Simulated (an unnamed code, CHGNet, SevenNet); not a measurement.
**Enthalpy of formation of ZrGe2 (Cmcm, No. 63, 6 atoms in the cell; start mp-2430) at several levels of theory**

No measured value is used here.

```tsv
level (code)	value (eV/atom)
CHGNet 0.3.0	-0.734
SevenNet-0	-0.607
SevenNet-l3i5	-0.601
LDA (unnamed code)	-0.713
PBE-D4 (unnamed code)	…
```

Q: Fill in the missing entries.

A: 
- PBE-D4 (unnamed code), value (eV/atom): -0.673

CHGNet 0.3.0, SevenNet-0, SevenNet-l3i5, LDA, PBE-D4: the relaxation could not lower the start's symmetry, so the cell can be a saddle point above a distorted one. Each level is taken at its own relaxed cell. The unnamed code's density-functional and Hartree–Fock values are scalar-relativistic unless marked +SOC, with PAW data made under PBE.

Machine-learned potentials (CHGNet 0.3.0, SevenNet-0, SevenNet-l3i5) are trained on DFT data: a solid inside that data is no test of them.

A start named mp-… is a Materials Project structure, which need not be a measured phase.
